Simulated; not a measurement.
Here is the system:

```yaml
crystal:
  lattice:
    - [3.54043, 0.00000, 0.00000]
    - [-1.77022, 3.06611, 0.00000]
    - [0.00000, 0.00000, 22.00277]
  atoms:
    - { symbol: Mo, position: [0.66667, 0.33333, 0.00000] }
    - { symbol: Mo, position: [0.33333, 0.66667, 0.67777] }
    - { symbol: Mo, position: [0.33333, 0.66667, 0.32223] }
    - { symbol: Te, position: [0.33333, 0.66667, 0.08159] }
    - { symbol: Te, position: [0.33333, 0.66667, 0.91841] }
    - { symbol: Te, position: [0.66667, 0.33333, 0.75938] }
    - { symbol: Te, position: [0.66667, 0.33333, 0.24062] }
    - { symbol: Te, position: [0.66667, 0.33333, 0.40379] }
    - { symbol: Te, position: [0.66667, 0.33333, 0.59621] }
```

No spin polarisation.

Level of theory: plane-wave PAW DFT at the r2SCAN+rVV10 level (unnamed code 500 eV), no SOC. Settings: 11×11×2 k-points, 0.05 eV Fermi–Dirac smearing.

Task: Predict the band gap, electron mass, gap character and hole mass.

Result: Band gap: 0.94 eV
Electron mass (principal values): 0.41, 0.58, 0.84 mₑ
Gap character: indirect, A → K–Γ (40 % along)
Hole mass (principal values): 1.6, 1.6, 2.8 mₑ

Spin-orbit coupling is missing from the scalar runs, and it is large for Te. Effective masses come from finite differences of ±0.01 Å⁻¹. One number stands for values within 4 % of each other. A substituted structure can be a hypothetical phase: it was relaxed in the symmetry of its start and not tested for stability.
